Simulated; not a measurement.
A self-consistent single point of a (110) slab of MgSe (cut from a parent of space group no. 216; 8 atoms in the cell) with the unnamed code.

Method: PBEsol, default PAW files made with PBE (plane waves; the unnamed code).

The change in words: vacuum of 4 angstrom (first run: 14 Å). Reference geometry:
```yaml
crystal:
  lattice:
    - [5.90817, 0.00000, 0.00000]
    - [0.00000, 4.17771, 0.00000]
    - [0.00000, 0.00000, 20.26661]
  atoms:
    - { symbol: Mg, position: [0.00000, 0.25000, 0.44847] }
    - { symbol: Mg, position: [0.50000, 0.75000, 0.34540] }
    - { symbol: Mg, position: [0.00000, 0.25000, 0.65460] }
    - { symbol: Mg, position: [0.50000, 0.75000, 0.55153] }
    - { symbol: Se, position: [0.25000, 0.25000, 0.34540] }
    - { symbol: Se, position: [0.75000, 0.75000, 0.44847] }
    - { symbol: Se, position: [0.25000, 0.25000, 0.55153] }
    - { symbol: Se, position: [0.75000, 0.75000, 0.65460] }
```

Reference input (self-consistent single point, DFT, PBEsol, plane waves, default PAW files made with PBE): basis.ecutwfc = 420 eV; kpoints.mp_grid.grid = 3 5 1; hamiltonian.xc = pbesol; hamiltonian.pseudopotentials = {kind: paw} (the program's default PAW files); scf.occupations.method = fermi_dirac; scf.occupations.width = 0.05 eV. This run's input differs from it in these lines:

Unnamed-code input:
```diff
@@ -4,12 +4,12 @@
     - [0.000000, 4.177707, 0.000000]
-    - [0.000000, 0.000000, 20.266610]
+    - [0.000000, 0.000000, 10.266598]
   atoms:
-    - { symbol: Mg, position: [0.000000, 0.250000, 0.448467] }
-    - { symbol: Mg, position: [0.500000, 0.750000, 0.345396] }
-    - { symbol: Mg, position: [0.000000, 0.250000, 0.654604] }
-    - { symbol: Mg, position: [0.500000, 0.750000, 0.551533] }
-    - { symbol: Se, position: [0.250000, 0.250000, 0.345396] }
-    - { symbol: Se, position: [0.750000, 0.750000, 0.448467] }
-    - { symbol: Se, position: [0.250000, 0.250000, 0.551533] }
-    - { symbol: Se, position: [0.750000, 0.750000, 0.654604] }
+    - { symbol: Mg, position: [0.000000, 0.250000, 0.398272] }
+    - { symbol: Mg, position: [0.500000, 0.750000, 0.194806] }
+    - { symbol: Mg, position: [0.000000, 0.250000, 0.805194] }
+    - { symbol: Mg, position: [0.500000, 0.750000, 0.601728] }
+    - { symbol: Se, position: [0.250000, 0.250000, 0.194806] }
+    - { symbol: Se, position: [0.750000, 0.750000, 0.398272] }
+    - { symbol: Se, position: [0.250000, 0.250000, 0.601728] }
+    - { symbol: Se, position: [0.750000, 0.750000, 0.805194] }
 basis:
```

Output (repeated stretches shortened):

```
SCF iter   1: F=—  HF=-29352.784190 eV  |F-HF|=—  |Δ(HF+E_count)|=         —  Δρ=2.27e-3  dr2=2.31e-2  ethr=1.77e-3  ⟨swp⟩=6.7  Hψ=1552  notcnv=0  defer=2
all-band conjugate gradients solve this SCF's bands
preconditioner: auto → Resta (q_TF=auto, 2.352 Å⁻¹)
SCF iter   2: F=—  HF=-29352.778693 eV  |F-HF|=—  |Δ(HF+E_count)|=   5.50e-3  Δρ=1.06e-3  dr2=4.71e-3  ethr=2.22e-5  ⟨swp⟩=3.0  Hψ=773  notcnv=0  defer=25
   [... lines left out ...]
SCF iter   4: F=—  HF=-29352.778366 eV  |F-HF|=—  |Δ(HF+E_count)|=   1.15e-4  Δρ=1.16e-4  dr2=5.94e-5  ethr=6.15e-7  ⟨swp⟩=2.0  Hψ=630  notcnv=0  defer=25
SCF iter   5: F=—  HF=-29352.778488 eV  |F-HF|=—  |Δ(HF+E_count)|=   1.22e-4  Δρ=4.20e-5  dr2=5.91e-6  ethr=5.71e-8  ⟨swp⟩=2.0  Hψ=630  notcnv=0  defer=25
SCF iter   6: F=—  HF=-29352.778498 eV  |F-HF|=—  |Δ(HF+E_count)|=   9.61e-6  Δρ=1.12e-5  dr2=5.80e-7  ethr=5.68e-9  ⟨swp⟩=2.0  Hψ=563  notcnv=0  defer=25
SCF iter   7: F=-29352.778499 eV  HF=-29352.778499 eV  |F-HF|=5.96e-8  |Δ(HF+E_count)|=   9.33e-7  Δρ=4.37e-6  dr2=8.02e-8  ethr=9.62e-11  ⟨swp⟩=12.5  Hψ=1906  notcnv=0
SCF 1 converged in 7 iterations: F = -29352.778499 eV  dr2 = 8.02e-8
Free energy (F): -29352.778499 eV
Internal energy: -29352.778499 eV  (E = F + TS)
E sigma→0 (E₀):  -29352.778499 eV
Fermi energy:    3.588313 eV
--- Forces (eV/Å), atoms counted from 1 ---
  atom   1  Mg     0.12497773     0.00000000    -0.08128474
  atom   2  Mg    -0.58637892     0.00000000     0.45181624
  atom   3  Mg    -0.58637892     0.00000000    -0.45181624
  atom   4  Mg     0.12497773     0.00000000     0.08128474
  atom   5  Se     0.34429101     0.00000000    -0.71305014
  atom   6  Se     0.11696159     0.00000000    -0.33538673
  atom   7  Se     0.11696159     0.00000000     0.33538673
  atom   8  Se     0.34429101     0.00000000     0.71305014
--- Stress (GPa, compression-positive) ---
       -1.307787       0.000000       0.000000
        0.000000      -0.802525       0.000000
        0.000000       0.000000      -0.773075
  P = ⅓ Tr σ = -0.9611 GPa (-9.611 kbar)
  The stress holds the Pulay correction. Without it, at fixed plane waves, as pw.x and ABINIT print it: P = -0.9678 GPa
```

The run converged in 7 iterations. Against the reference run the free energy drops by 31.6 meV/atom, the largest force goes from 1.107 to 0.792 eV/Å and the gap on the mesh goes from 2.025 to 1.823 eV.

The starting cell comes from a database of computed structures (which also holds hypothetical and non-ambient phases and stackings), without a prior relaxation at this level. The slab is cut from that crystal, and its faces are unrelaxed. Its lattice was rescaled by up to half a per cent. Spin polarisation is off, though cut faces can carry moments; a gap of a slab can lie between surface states.
